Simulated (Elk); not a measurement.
Input and output of a self-consistent single point for YPt2 (Fd-3m, 6 atoms in the cell) (Elk).

Method: PBEsol, all-electron FP-LAPW, Elk's shipped species files, APW+lo basis with extra local orbitals in Elk.

```
YPt2
1.0
    0.00000     3.82539     3.82539
    3.82539     0.00000     3.82539
    3.82539     3.82539     0.00000
Y Pt
2 4
Direct
  0.50000   0.50000   0.50000
  0.75000   0.75000   0.75000
  0.62500   0.12500   0.12500
  0.12500   0.12500   0.62500
  0.12500   0.62500   0.12500
  0.12500   0.12500   0.12500
```

Reference input (self-consistent single point, DFT, PBEsol, all-electron FP-LAPW, Elk's shipped species files, APW+lo basis with extra local orbitals): xctype = 22; rgkmax = 8; stype = 0; swidth = 0.00367493 Ha; ngridk = 6 6 6; gmaxvr = 14 1/bohr; nxlo = 2; lorbcnd = true; lmaxi = 3. This run's input differs from it in these lines:

```diff
@@ -49,3 +49,3 @@
 ngridk
-  6 6 6
+  7 7 7
```

Log, with long lists cut:

```
│ Self-consistent loop started │
│ Loop number : 1 │
 total energy                :     -80465.9362495
│ Loop number : 2 │
 total energy                :     -80471.5759924
RMS change in Kohn-Sham potential (target) :   0.2928851910     (  0.1000000000E-05)
Absolute change in total energy (target)   :    5.639742964     (  0.1000000000E-03)
│ Loop number : 3 │
 total energy                :     -80485.1253315
RMS change in Kohn-Sham potential (target) :   0.2499758332     (  0.1000000000E-05)
Absolute change in total energy (target)   :    14.95927484     (  0.1000000000E-03)
│ Loop number : 4 │
   [... lines left out ...]
Absolute change in total energy (target)   :   0.4035639577E-03 (  0.1000000000E-03)
│ Loop number : 16 │
 total energy                :     -80534.3653282
RMS change in Kohn-Sham potential (target) :   0.9200599867E-07 (  0.1000000000E-05)
Absolute change in total energy (target)   :   0.1416487212E-03 (  0.1000000000E-03)
│ Loop number : 17 │
 total energy                :     -80534.3653527
RMS change in Kohn-Sham potential (target) :   0.1472512880E-07 (  0.1000000000E-05)
Absolute change in total energy (target)   :   0.5989799683E-04 (  0.1000000000E-03)
Convergence targets achieved

│ Loop number : 18 │

Energies :
 Fermi                       :     0.384295317256
 total energy                :     -80534.3653536

Density of states at Fermi energy :    88.34054513
 (states/Hartree/unit cell)

Estimated indirect band gap :   0.1364923021E-02
 from k-point      3 to k-point     16
Estimated direct band gap   :   0.7144199650E-02
 at k-point     16

Charges :
 core                        :    248.0000000
 valence                     :    142.0000000
 interstitial                :    9.641386717
 muffin-tins (core leakage)
  species :    1 (Y)
   atom    1                 :    36.80384995     (  0.8989191205E-05)
   atom    2                 :    36.80384995     (  0.8989191205E-05)
  species :    2 (Pt)
   atom    1                 :    76.68772835     (  0.6428502661E-03)
   atom    2                 :    76.68772835     (  0.6428502661E-03)
   atom    3                 :    76.68772835     (  0.6428502661E-03)
   atom    4                 :    76.68772835     (  0.6428502661E-03)
 total in muffin-tins        :    380.3586133
 total calculated charge     :    389.9872542
 total charge                :    390.0000000
 error                       :   0.1274584577E-01

│ Self-consistent loop stopped │
```

The run converged in 18 iterations. The count includes the last loop, which Elk runs after its targets are met. Against the reference run the total energy rises by 4.8 meV/atom.

The starting cell comes from a database of computed structures (which also holds hypothetical and non-ambient phases and stackings), without a prior relaxation at this level. Spin-orbit coupling is off. Spin polarisation is off. Values depend on the basis (sphere radii, cutoffs, local orbitals), which need not be converged. The density of states at the Fermi energy isn't converged with the k-mesh: it is about 46 states/Hartree/cell on the reference's 6 6 6 mesh and 88 here. The log's line on a gap gives a spacing of levels on this mesh, which the program prints for metals too.

Cost on one core of a shared machine: roughly 3 min.
